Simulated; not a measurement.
# YN: uniaxial strain ε_yy = +1.38 %

The parent structure is YN in the rock salt structure (space group Fm-3m, No. 225; a = 4.856 Å). Axes: x, y, z lie along the cube axes.

Perturbation: uniaxial strain ε_yy = +1.38 %, all other strain components held at zero; the atoms relax in the strained cell.

Level of theory: PBEsol, PAW, 420 eV (without spin-orbit coupling), earlier PAW set. Settings: 12×12×12 k-points, 0.05 eV Fermi–Dirac smearing.

The space group becomes I4/mmm (No. 139) (base: Fm-3m (No. 225)) and the energy rises by 2.8 meV/atom. The band gap remains 0.07 eV and the gap character is indirect, Γ → X. The smallest direct gap is nearly the same (0.45 eV against 0.46 eV) and the valence-band top at Γ (three highest levels, from the VBM) changes from 0.00, 0.00, 0.00 eV to 0.00, 0.00, -0.06 eV. The valley order (the lowest conduction-band minima on the path, energy above the VBM, named in the base's zone) changes from X along ⟨100⟩ 0.07 eV to X along [100] 0.07 eV; X along [010] 0.11 eV and the stress (xx, yy, zz, yz, xz, xy; compression positive) comes out as (-1.11, -4.41, -1.11, 0.00, 0.00, 0.00) GPa.

Cost of the whole job for the changed cell (relaxation, final SCF and bands): roughly 7 core-seconds.

Whether these cells are dynamically stable was not tested. The zero or small gap of YN can change with the level of theory. Labels are those of the standard path for the cell's own space group.
